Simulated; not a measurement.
We look at the surface energy of the Au(111) slab, the mean of its two faces. Reaction: 18 Au (fcc) → cell A.

Cell A: a slab of Au (fcc, Fm-3m) cut along (111), 18 atoms, hexagonal cell of 2.94 Å (7.5 Å²), symmetry P-3m1 within 0.02 Å, 40.8 Å thick under 16 Å of vacuum, in-plane vectors held at the crystal's; planes from bottom to top: Au × 18; all atoms within 0.5 Å of the crystal's sites, in a cell too small to show a reconstruction; spin state with PBE: run without spin, k-point mesh 18×18×1.
```xyz
18
Lattice="2.9403 0.0000 0.0000 1.4701 2.5463 0.0000 0.0000 0.0000 56.8121" Properties=species:S:1:pos:R:3 pbc="T T T"
Au     1.4701     0.8488     8.0134
Au     2.9403     1.6976    10.4390
Au     0.0000     0.0000    12.8251
Au     1.4701     0.8488    15.2171
Au     2.9403     1.6976    17.6145
Au     0.0000     0.0000    20.0117
Au     1.4701     0.8488    22.4106
Au     2.9403     1.6976    24.8080
Au     0.0000     0.0000    27.2077
Au     1.4701     0.8488    29.6044
Au     2.9403     1.6976    32.0042
Au     0.0000     0.0000    34.4015
Au     1.4701     0.8488    36.8005
Au     2.9403     1.6976    39.1976
Au     0.0000     0.0000    41.5950
Au     1.4701     0.8488    43.9871
Au     2.9403     1.6976    46.3731
Au     0.0000     0.0000    48.7987
```

Reference: Au (fcc, Fm-3m), 1 atom in the cell, the relaxed perfect crystal repeated, atoms not moved again, k-point mesh 18×18×19 on the run's own vectors.

All numbers come from an electronic-structure code, plane waves with PAW, its PAW set soft_1, cutoff 420 eV, 500 eV for r2SCAN. The structures are at rest with PBE, within the held lattices; other levels are single points on them. Neutral cells; Fermi-Dirac smearing of at most 0.10 eV in the solids, energies taken to zero width. The lattices are those relaxed with PBE, so at other levels the solids can be strained, which adds to the spread. A dispersion term (D3(BJ), or D4 for r2SCAN) was computed beside these levels and is taken off wherever the name lacks it. Nuclei at rest; no vibrational terms. The structures are the rest points that the relaxations reached, not proven lowest. The runs are scalar-relativistic, without spin-orbit coupling. Values are for these cell sizes.

### Question
Give the value at the level r2SCAN.

### Answer
0.93 J/m², for 18 Au (fcc) → cell A.

### Question
List the value at the levels PBE+D3(BJ) and r2SCAN+D4 and say how far they part from r2SCAN.

### Answer
```csv
Level,value (J/m²),less r2SCAN
PBE+D3(BJ),1.38,0.45
r2SCAN+D4,1.16,0.23
```

The levels shown span 0.45 J/m², from r2SCAN (0.93) to PBE+D3(BJ) (1.38).
